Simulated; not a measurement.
System: Ti vacancy in rock-salt TiN (neutral cell). These are PBE, PAW (plane waves to 420 eV) values and carry that method's errors.

64-site cell at the relaxed PBE lattice, a 3×3×3 k-point mesh shifted by half a step, smearing 0.10 eV, spin-restricted, no finite-size correction. Static, classical nuclei. Forms of the defect that were not tried may lie lower.

Barriers: single points on a 4×4×4 k-point mesh shifted by half a step at the bands' geometries (they differ from the bands' own by up to 0.06 eV, and are uncertain by about as much).

The step: one Ti atom jumps into the vacancy from a nearby Ti site. Atoms about the jump, Cartesian Å from the middle of the jump, before and after:

| atom | x0 | y0 | z0 | x1 | y1 | z1 |
|---|---|---|---|---|---|---|
| Ti1 | 0.00 | 1.01 | 1.01 | 0.00 | -1.01 | -1.01 |
| N2 | 0.00 | 1.09 | -1.06 | 0.00 | 1.06 | -1.09 |
| N3 | 0.00 | -1.06 | 1.09 | 0.00 | -1.09 | 1.06 |
| N4 | -2.12 | 1.06 | 1.06 | -2.16 | 1.06 | 1.06 |
| N5 | -2.16 | -1.06 | -1.06 | -2.12 | -1.06 | -1.06 |
| Ti6 | -2.07 | 1.01 | -1.06 | -2.07 | 1.06 | -1.01 |
| Ti7 | -2.07 | -1.06 | 1.01 | -2.07 | -1.01 | 1.06 |
| N8 | 2.12 | 1.06 | 1.06 | 2.16 | 1.06 | 1.06 |
| N9 | 2.16 | -1.06 | -1.06 | 2.12 | -1.06 | -1.06 |
| Ti10 | 2.07 | 1.01 | -1.06 | 2.07 | 1.06 | -1.01 |
| Ti11 | 2.07 | -1.06 | 1.01 | 2.07 | -1.01 | 1.06 |
| N12 | 0.00 | 3.18 | 1.05 | 0.00 | 3.22 | 1.06 |
| Ti13 | 0.00 | 3.18 | -1.06 | 0.00 | 3.13 | -1.01 |
| N14 | 0.00 | -1.06 | -3.22 | 0.00 | -1.05 | -3.18 |
| Ti15 | 0.00 | 1.01 | -3.13 | 0.00 | 1.06 | -3.18 |
| N16 | 0.00 | 1.05 | 3.18 | 0.00 | 1.06 | 3.22 |
| N17 | 0.00 | -3.22 | -1.06 | 0.00 | -3.18 | -1.05 |
| Ti18 | 0.00 | -1.06 | 3.18 | 0.00 | -1.01 | 3.13 |
| Ti19 | 0.00 | -3.13 | 1.01 | 0.00 | -3.18 | 1.06 |

### Question
Where do these atoms stand at the saddle point, and how high is it?

### Answer

```json
[
 {"atom": "Ti1", "x": "-0.45", "y": "0.00", "z": "0.00"},
 {"atom": "N2", "x": "0.04", "y": "1.27", "z": "-1.27"},
 {"atom": "N3", "x": "0.04", "y": "-1.26", "z": "1.26"},
 {"atom": "N4", "x": "-2.04", "y": "0.98", "z": "0.97"},
 {"atom": "N5", "x": "-2.04", "y": "-0.97", "z": "-0.97"},
 {"atom": "Ti6", "x": "-2.26", "y": "1.20", "z": "-1.20"},
 {"atom": "Ti7", "x": "-2.26", "y": "-1.20", "z": "1.20"},
 {"atom": "N8", "x": "2.13", "y": "1.05", "z": "1.04"},
 {"atom": "N9", "x": "2.13", "y": "-1.04", "z": "-1.05"},
 {"atom": "Ti10", "x": "2.17", "y": "1.05", "z": "-1.05"},
 {"atom": "Ti11", "x": "2.17", "y": "-1.04", "z": "1.04"},
 {"atom": "N12", "x": "0.01", "y": "3.21", "z": "1.05"},
 {"atom": "Ti13", "x": "0.02", "y": "3.21", "z": "-1.04"},
 {"atom": "N14", "x": "0.01", "y": "-1.05", "z": "-3.21"},
 {"atom": "Ti15", "x": "0.02", "y": "1.04", "z": "-3.21"},
 {"atom": "N16", "x": "0.01", "y": "1.05", "z": "3.20"},
 {"atom": "N17", "x": "0.01", "y": "-3.20", "z": "-1.05"},
 {"atom": "Ti18", "x": "0.02", "y": "-1.03", "z": "3.21"},
 {"atom": "Ti19", "x": "0.02", "y": "-3.21", "z": "1.03"}
]
```
It lies 3.73 eV above the start and 3.73 eV above the end. The saddle point's order was not checked, and it lies on a symmetry element of the cell, where a band can be held. Symmetry-equivalent saddle points exist between the same ends.
